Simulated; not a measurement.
The starting structures come from a database of crystals and need not be the phases stable at ambient conditions.

 Where the default PAW files enter, the runs use the earlier of the program's two default sets.

Here is the system:

```yaml
crystal:
  lattice:
    - [3.99664, 0.00000, 0.00000]
    - [0.00000, 6.58677, 0.00000]
    - [1.99832, 0.00000, 3.46119]
  atoms:
    - { symbol: Be, position: [0.66667, 0.49957, 0.66667] }
    - { symbol: Be, position: [0.33333, 0.99957, 0.33333] }
    - { symbol: Te, position: [0.66667, 0.12543, 0.66667] }
    - { symbol: Te, position: [0.33333, 0.62543, 0.33333] }
```

Space group of this cell: P6_3mc, wurtzite. The cell is taken as given.

The current runs along the normal of the first two printed vectors, the (100) plane. All runs by the program, plane waves and PAW, without spin-orbit coupling; the base is r2SCAN.

```json
[
 {"run": "base", "mean pressure (GPa)": "-0.4", "gap (eV)": "2.59", "mid-gap κ (1/Å)": "0.201"},
 {"run": "all lengths scaled by 0.98", "mean pressure (GPa)": "3.6", "gap (eV)": "2.47", "mid-gap κ (1/Å)": "0.203"},
 {"run": "all lengths scaled by 1.02", "mean pressure (GPa)": "-3.4", "gap (eV)": "…", "mid-gap κ (1/Å)": "…"},
 {"run": "lda in place of r2scan", "mean pressure (GPa)": "-3.5", "gap (eV)": "2.20", "mid-gap κ (1/Å)": "0.179"},
 {"run": "lengths across the current scaled by 0.98, ions clamped", "mean pressure (GPa)": "2.2", "gap (eV)": "2.36", "mid-gap κ (1/Å)": "0.198"},
 {"run": "lengths across the current scaled by 1.02, ions clamped", "mean pressure (GPa)": "-2.5", "gap (eV)": "2.51", "mid-gap κ (1/Å)": "0.192"},
 {"run": "lengths along the current scaled by 0.97, ions clamped", "mean pressure (GPa)": "1.6", "gap (eV)": "…", "mid-gap κ (1/Å)": "0.192"},
 {"run": "lengths along the current scaled by 1.03, ions clamped", "mean pressure (GPa)": "-1.9", "gap (eV)": "2.43", "mid-gap κ (1/Å)": "0.192"},
 {"run": "pbesol in place of r2scan", "mean pressure (GPa)": "-2.0", "gap (eV)": "…", "mid-gap κ (1/Å)": "…"}
]
```

What belongs in the gaps?


- all lengths scaled by 1.02, gap (eV): 2.68
- all lengths scaled by 1.02, mid-gap κ (1/Å): 0.197
- lengths along the current scaled by 0.97, ions clamped, gap (eV): 2.30
- pbesol in place of r2scan, gap (eV): 2.17
- pbesol in place of r2scan, mid-gap κ (1/Å): 0.180
